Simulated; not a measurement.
# Ta, response to strain

Take Ta in the bcc (W type) structure (space group Im-3m, No. 229; relaxed with 0.1 eV smearing) as the base.

```
Ta
1.0
   -1.66030     1.66030     1.66030
    1.66030    -1.66030     1.66030
    1.66030     1.66030    -1.66030
Ta
1
Cartesian
  0.00000   0.00000   0.00000
```

Cartesian axes are those of the cell as printed.

Strains are applied to the cell and any free atomic positions relax; under stress the whole cell relaxes.

Level of theory: PBE/PAW, no spin-orbit coupling, earlier PAW set.

Candidates:
(a) isotropic strain +2.04 %
(b) uniaxial stress, 1 GPa tension along z
(c) uniaxial strain ε_yy = +4.80 %

Notes on the quantities. energy relative to the base: free energy F.

Problem. Order them by energy relative to the base, highest first.

Solution. (a) isotropic strain +2.04 % (+39 meV/atom), (c) uniaxial strain ε_yy = +4.80 % (+31 meV/atom), (b) uniaxial stress, 1 GPa tension along z (+0.4 meV/atom)

Stability under load was not tested beyond the relaxation. The final runs are not spin-polarised.
